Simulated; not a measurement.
Si vacancy + Sb on the Si site in silicon

Level of theory: PBE, PAW (plane waves to 420 eV). Cell: 64 sites, 2×2×2; final energies on a 2×2×2 shifted mesh. Sites at the start: the Si site; Si 2.37 Å away. Finite-size correction: monopole term and site-potential alignment. Dielectric constants: PBE linear response of the host. Host gap at this level: 0.61 eV. Finite-size and sampling errors can reach tenths of an eV here. The semilocal functional narrows the gap, so deep levels can fall outside it. Spin–orbit coupling is left out, which matters for these heavy elements. Each state is the lowest found from its start.

Formation energies E_f are given with the Fermi level at the valence-band maximum. Chemical conditions: host crystal and elements as references (Δμ(Si) = 0.00 eV, Δμ(Sb) = 0.00 eV; Sb taken from its element, since no compound that bounds it was computed at this level; only phases computed here count, gases as isolated molecules at 0 K). Reference phases: Sb: rhombohedral Sb, Si: silicon.

```tsv
charge	moment (μB)	point group	largest move off a lattice site (Å)	image correction with alignment (eV)	E_f, host crystal and elements as references (eV)	above the lowest spin state (eV)
+1†	not spin-polarised	–	1.08	0.06	–	0.00
0†	fractional	–	0.51	0.00	3.06	0.00
0†	fractional	–	0.51	0.00	3.06	0.00
−1†	fractional	–	0.49	0.14	–	0.00
−1	not spin-polarised	near Cs	0.50	0.14	3.52	0.01
−2†	fractional	–	1.18	0.48	–	0.00
```

† Not settled in this cell, so no level is given: charge +1: carriers not clearly localised; charge 0: fractional moment, a level filled in part; charge −1: fractional moment, a level filled in part, carriers not clearly localised; charge −2: fractional moment, a level filled in part, carriers not clearly localised, level within 0.1 eV of a band edge or past it.

Point groups are those of the whole cell at tolerances of 0.03 and 0.1 Å ("near" where only the looser one holds); none is given for unsettled states.

Starting moments that weren't kept: charge 0 began with 1 μB and ended with 0.5; charge 0 began with 3 μB and ended with 0.5; charge −1 began with 2 μB and ended with 0.5; charge −2 began with 1 μB and ended with 0.5.

Flagged in the runs: a doubtful potential alignment, a strain field that reaches the edge of the cell.

All states together cost very roughly 4 core-hours.
